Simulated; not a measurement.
A periodic model of amorphous B12Te40: The frame is taken from the quench, at a set temperature of 300 K (mean kinetic temperature of the stretch 310 K), run with the CHGNet potential and a short-range wall. The volume is set by the preparation, not predicted. It is a model cell: composition and starting density were chosen by hand, and all elements were melted together. Levels lie close to the Fermi energy in this frame, and no moments were tried. The stretch lasted under a few ps.

```
CELL_PARAMETERS angstrom
     11.40521     0.00000     0.00000
      0.00000    11.40521     0.00000
      0.00000     0.00000    11.40521
ATOMIC_POSITIONS crystal
  B  0.67770 0.25870 0.19529
  B  0.26209 0.66024 0.08366
  B  0.13805 0.54151 0.12842
  B  0.60442 0.54216 0.68463
  B  0.98863 0.93134 0.67006
  B  0.53133 0.27308 0.17069
  B  0.21498 0.97305 0.69456
  B  0.73192 0.55553 0.77120
  B  0.74411 0.23434 0.33270
  B  0.10941 0.98271 0.58720
  B  0.36589 0.96330 0.69812
  B  0.48156 0.02550 0.59931
  Te 0.69250 0.87952 0.04209
  Te 0.57948 0.68345 0.13410
  Te 0.63385 0.86135 0.32654
  Te 0.70972 0.30938 0.49369
  Te 0.48431 0.84143 0.59408
  Te 0.97902 0.59329 0.03889
  Te 0.12987 0.79899 0.73419
  Te 0.10175 0.51449 0.31138
  Te 0.85928 0.81086 0.59455
  Te 0.49984 0.39215 0.74784
  Te 0.73865 0.47251 0.93323
  Te 0.61045 0.56104 0.49449
  Te 0.23653 0.59821 0.52741
  Te 0.38349 0.35539 0.46659
  Te 0.44877 0.10038 0.17583
  Te 0.91106 0.60080 0.72211
  Te 0.61187 0.70324 0.78182
  Te 0.89591 0.03635 0.78696
  Te 0.41898 0.10768 0.43549
  Te 0.40375 0.93988 0.87740
  Te 0.12053 0.86908 0.43861
  Te 0.16437 0.36830 0.03743
  Te 0.82062 0.38259 0.23128
  Te 0.99981 0.34092 0.63869
  Te 0.23471 0.11013 0.82714
  Te 0.34341 0.74911 0.23586
  Te 0.91028 0.90309 0.17088
  Te 0.21740 0.46204 0.72864
  Te 0.72734 0.15145 0.05586
  Te 0.44638 0.43318 0.24769
  Te 0.80957 0.67477 0.36877
  Te 0.13643 0.25060 0.24958
  Te 0.61203 0.12828 0.66615
  Te 0.44145 0.28994 0.00980
  Te 0.94981 0.26824 0.86684
  Te 0.08080 0.14742 0.48001
  Te 0.16467 0.81073 0.99854
  Te 0.37360 0.58959 0.95962
  Te 0.12839 0.01567 0.13618
  Te 0.79684 0.06219 0.37576
```

These are PBE, scalar-relativistic without spin-orbit coupling, PAW (unnamed code default set, large-core Te) (plane waves to 420 eV) values and carry that method's errors. Sampling: one k-point at (1/4, 1/4, 1/4); Fermi-Dirac width 0.05 eV; no spin polarisation. One k-point is coarse where levels lie close to the Fermi energy, as here: forces can move by some tenths of an eV/Å on a denser mesh.

### Question
What static pressure (without the ions' kinetic part) does the frame have on this sampling and cutoff?

### Answer
4.30 GPa

### Question
Give the DFT forces beside those of the CHGNet potential, and the mean absolute difference of the components.

### Answer

| atom | Fx | Fy | Fz | Fx CHGNet | Fy CHGNet | Fz CHGNet |
|---|---|---|---|---|---|---|
| B1 | -1.44 | 0.23 | 1.17 | 0.36 | 0.03 | 0.61 |
| B2 | -2.36 | -0.65 | 1.77 | -1.24 | 0.21 | 1.23 |
| B3 | 1.98 | 1.07 | -0.96 | 0.33 | 0.37 | -0.66 |
| B4 | 1.13 | -0.85 | 0.25 | -0.09 | -0.90 | -0.34 |
| B5 | 1.88 | -0.05 | -1.16 | 0.38 | -0.91 | -0.51 |
| B6 | 1.64 | 0.82 | 2.09 | -0.25 | 0.48 | 0.42 |
| B7 | 0.68 | 0.21 | -1.40 | 0.51 | -0.01 | 0.29 |
| B8 | 0.21 | -0.39 | -1.89 | 0.41 | -0.03 | -0.60 |
| B9 | -0.61 | 0.00 | -2.01 | -0.02 | 0.07 | -1.02 |
| B10 | -0.14 | 0.38 | 1.61 | -0.27 | 0.18 | -0.37 |
| B11 | -0.46 | 0.70 | -1.42 | 0.35 | 0.42 | -0.81 |
| B12 | -1.60 | 0.27 | 0.17 | -1.75 | 0.33 | 0.00 |
| Te13 | -0.08 | 0.07 | -0.72 | 0.12 | 0.09 | -0.16 |
| Te14 | -0.49 | -0.67 | -0.19 | -0.01 | 0.00 | 0.12 |
| Te15 | -0.46 | 0.22 | 0.10 | 0.13 | -0.11 | -0.07 |
| Te16 | -0.32 | 0.70 | 1.92 | -0.05 | 0.50 | 1.12 |
| Te17 | 0.25 | -1.95 | -1.23 | -0.39 | -1.15 | -0.22 |
| Te18 | -0.87 | 0.87 | -0.42 | 0.09 | 0.10 | 0.15 |
| Te19 | 0.26 | -0.15 | 0.73 | 0.11 | 0.93 | 0.17 |
| Te20 | -0.66 | 0.17 | 1.12 | 0.13 | 0.24 | 0.23 |
| Te21 | -1.12 | -0.04 | -0.03 | -0.26 | 0.59 | -0.47 |
| Te22 | -0.13 | -0.18 | -0.24 | 0.09 | 0.33 | -0.33 |
| Te23 | -0.35 | -1.02 | 1.50 | 0.10 | -0.48 | 0.80 |
| Te24 | -0.10 | 0.19 | -0.68 | 0.10 | 0.05 | 0.21 |
| Te25 | 0.33 | -0.01 | -0.20 | 0.03 | -0.10 | -0.06 |
| Te26 | -0.27 | 0.31 | 0.99 | -0.38 | 0.15 | 0.43 |
| Te27 | -0.60 | -0.95 | -0.03 | -0.25 | -0.34 | 0.09 |
| Te28 | 0.08 | 0.22 | -0.28 | -0.16 | -0.52 | 0.07 |
| Te29 | -1.08 | 2.25 | 1.19 | -0.29 | 1.07 | 0.35 |
| Te30 | -1.66 | 0.05 | 1.09 | -0.45 | 0.05 | 0.57 |
| Te31 | -0.71 | -0.70 | -0.22 | -0.09 | -0.53 | 0.13 |
| Te32 | 0.83 | -0.15 | 2.03 | 0.67 | -0.14 | 0.70 |
| Te33 | 0.38 | -0.91 | -1.42 | 0.26 | 0.09 | -0.29 |
| Te34 | 0.50 | -0.17 | -0.58 | -0.22 | 0.38 | 0.04 |
| Te35 | 0.95 | 0.82 | 0.00 | -0.04 | -0.05 | -0.11 |
| Te36 | 0.06 | 0.14 | -0.64 | 0.09 | -0.03 | -0.09 |
| Te37 | -0.50 | 0.68 | 0.69 | -0.24 | -0.05 | -0.67 |
| Te38 | 0.28 | 0.09 | 0.40 | -0.05 | -0.24 | -0.44 |
| Te39 | 0.20 | 0.02 | 0.15 | 0.12 | -0.03 | 0.00 |
| Te40 | 0.30 | -0.12 | 0.32 | -0.03 | 0.01 | -0.15 |
| Te41 | 0.97 | -0.79 | -2.07 | 0.27 | -0.39 | -0.60 |
| Te42 | -0.29 | 0.17 | 0.19 | 0.33 | -0.20 | -0.24 |
| Te43 | 0.19 | -0.36 | -0.49 | -0.12 | 0.11 | 0.05 |
| Te44 | -0.03 | -0.02 | -0.17 | -0.10 | -0.18 | -0.02 |
| Te45 | 1.86 | 1.15 | 1.31 | 1.12 | 0.62 | 0.81 |
| Te46 | -0.81 | 0.06 | -2.41 | -0.08 | -0.08 | -0.85 |
| Te47 | 0.01 | -0.19 | 0.52 | -0.01 | 0.21 | 0.12 |
| Te48 | -0.52 | -0.19 | 0.80 | 0.06 | -0.43 | 0.67 |
| Te49 | -0.32 | -0.52 | -1.09 | -0.01 | -0.42 | 0.12 |
| Te50 | 1.67 | -0.78 | -1.34 | 0.57 | 0.00 | -0.61 |
| Te51 | 0.06 | 1.02 | 0.37 | -0.13 | 0.28 | 0.12 |
| Te52 | 1.26 | -1.07 | 0.84 | 0.23 | -0.56 | 0.06 |
(forces in eV/Å)
Mean absolute difference 0.559 eV/Å against an r.m.s. DFT component of 0.92 eV/Å.
